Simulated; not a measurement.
Base system: AlP in the zinc blende structure (space group F-43m, No. 216; a = 5.508 Å).

One thing is altered: every lattice vector is shortened by 4.11 %, atoms relaxed at fixed cell.

Levels (PAW): PBE (420 eV, scalar-relativistic without spin-orbit coupling); r2SCAN (500 eV, scalar-relativistic without spin-orbit coupling).

The geometry is relaxed with PBE.

| Quantity | Result |
|---|---|
| PBE lowest conduction level above the VBM at special points | X 1.37 eV; K 2.33 eV; U 2.33 eV; L 3.19 eV |
| PBE electron mass | 0.72 mₑ along k, 0.23 mₑ across (at X) |
| PBE width of the top valence band | 3.15 eV |
| PBE hole mass | 0.24, 0.52, 0.52 mₑ (at Γ) |

With r2SCAN at the same geometry, the lowest conduction level above the VBM at special points changes from X 1.37 eV; K 2.33 eV; U 2.33 eV; L 3.19 eV to X 1.70 eV; K 2.70 eV; U 2.70 eV; L 3.72 eV; the electron mass becomes 0.69 mₑ along k, 0.23 mₑ across (at X) (PBE: 0.72 mₑ along k, 0.23 mₑ across (at X)); the width of the top valence band rises by 0.08 eV to 3.23 eV; the hole mass (degenerate bands, along [100]) changes from 0.24, 0.52, 0.52 mₑ (at Γ) to 0.25, 0.51, 0.51 mₑ (at Γ).

Single points use the geometry relaxed with PBE. The levels and masses belong to the bands next to the band gap. The cells carry an imposed strain or load. Effective masses come from finite differences of ±0.01 Å⁻¹. Along k means along the line from Γ to the band edge. No phonon test of stability was made.
